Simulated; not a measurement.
## TiAl3: Al interstitial (started 1.80 Å from the nearest host atom)

Consider an 8-atom supercell of TiAl$_{3}$ (space group I4/mmm, No. 139; a = 3.824 Å, c = 8.560 Å) at its relaxed geometry.

Modification: one Al atom is added in an open site, starting 1.80 Å from the nearest host atom, atoms relaxed at fixed cell.

Computed with r2SCAN, PAW, 500 eV (no SOC), earlier PAW set. Γ-centred 6×8×8 mesh, Fermi–Dirac width 0.05 eV.

```json
{
  "pressure": "25.9 GPa (base 0.0 GPa)",
  "largest_displacement_of_a_host_atom_from_its_site_in_the_perfect_cell": "1.10 Å",
  "final_site_of_the_added_atom": "5 Al at 2.19–2.31 Å and 5 Ti at 2.92–3.18 Å"
}
```

Final structure:

```yaml
crystal:
  lattice:
    - [-3.82386, 3.82386, 0.00000]
    - [1.91193, 1.91193, 4.27980]
    - [1.91193, 1.91193, -4.27980]
  atoms:
    - { symbol: Al, position: [0.00000, 0.59113, 0.39960] }
    - { symbol: Al, position: [0.50000, 0.96298, 0.02778] }
    - { symbol: Al, position: [0.28894, 0.46299, 0.02780] }
    - { symbol: Al, position: [0.71107, 0.96294, 0.52773] }
    - { symbol: Al, position: [0.71106, 0.46299, 0.02780] }
    - { symbol: Al, position: [0.28893, 0.96294, 0.52773] }
    - { symbol: Ti, position: [0.00000, 0.96299, 0.02777] }
    - { symbol: Ti, position: [0.50000, 0.46297, 0.52776] }
    - { symbol: Al, position: [0.00000, 0.33473, 0.65603] }
```

Cost of the whole job for the changed cell (relaxation, final SCF and bands): about 15 core-minutes (a rough figure).

In so small a cell the defect repeats every few ångströms: this is an ordered compound, not a dilute defect. The defect started at low symmetry (Pm) and relaxed into a more symmetric structure (Cmmm). Whether this is a minimum or a saddle wasn't tested by phonons. All final runs are without spin polarisation. The defect cell is not spin-polarised.
